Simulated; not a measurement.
Start of a relaxation of fcc Pt (0 0 1) on zinc-blende AlAs (0 0 1) (film strained to the substrate, started from cuts of the bulks and a machine-learned relaxation; slabs Al6As5 and Pt12, which can lie off the formulas), prepared with a machine-learned potential:

```
CELL_PARAMETERS angstrom
      4.05074     0.00000    -0.06075
      0.00000     4.05074    -0.00012
     -1.46665     0.00457    27.02767
ATOMIC_POSITIONS crystal
  Al 0.96827 0.02216 0.12800
  Al 0.35218 0.56442 0.02264
  Al 0.07684 0.01146 0.34207
  Al 0.53031 0.51199 0.23514
  Al 0.11910 0.05829 0.55435
  Al 0.61532 0.50854 0.44887
  As 0.88031 0.52359 0.07710
  As 0.05578 0.51111 0.28853
  As 0.49067 0.01284 0.18180
  As 0.13774 0.55663 0.49990
  As 0.59990 0.01282 0.39546
  Pt 0.18209 0.06102 0.68135
  Pt 0.68283 0.56094 0.68153
  Pt 0.64976 0.06001 0.61091
  Pt 0.14994 0.55899 0.60789
  Pt 0.25300 0.05727 0.82456
  Pt 0.75279 0.55689 0.82387
  Pt 0.71701 0.05938 0.75251
  Pt 0.21742 0.55985 0.75297
  Pt 0.32357 0.05967 0.96598
  Pt 0.82646 0.55747 0.96907
  Pt 0.78888 0.05648 0.89550
  Pt 0.28871 0.55817 0.89548
```

All values below come from PBE (plane waves to 420 eV, PAW). No spin–orbit coupling; the runs are not spin-polarised. Its k-point mesh 8×8×1, Fermi–Dirac width 0.05 eV.

Held fixed: cell quantities a, b, gamma; free forces relaxed under 0.04 eV/Å.

What does it relax into, and how much energy is released?

The energy falls by 0.178 eV, and the end has space group Amm2.

```
CELL_PARAMETERS angstrom
      4.05055     0.00000    -0.07248
      0.00000     4.05074    -0.00038
     -1.54177     0.00286    27.23397
ATOMIC_POSITIONS crystal
  Al 0.92772 0.04347 0.13027
  Al 0.37455 0.54347 0.02379
  Al 0.03307 0.04348 0.34100
  Al 0.48043 0.54346 0.23566
  Al 0.13928 0.04348 0.55318
  Al 0.58563 0.54349 0.44641
  As 0.90190 0.54348 0.07832
  As 0.00683 0.54349 0.28830
  As 0.45417 0.04347 0.18298
  As 0.11170 0.54349 0.49845
  As 0.55944 0.04349 0.39362
  Pt 0.20461 0.04349 0.68382
  Pt 0.70419 0.54349 0.68282
  Pt 0.66768 0.04346 0.60971
  Pt 0.16775 0.54347 0.60954
  Pt 0.27431 0.04350 0.82327
  Pt 0.77451 0.54349 0.82368
  Pt 0.73976 0.04349 0.75414
  Pt 0.23941 0.54350 0.75343
  Pt 0.34625 0.04346 0.96734
  Pt 0.84647 0.54343 0.96787
  Pt 0.80975 0.04348 0.89418
  Pt 0.30946 0.54348 0.89368
```
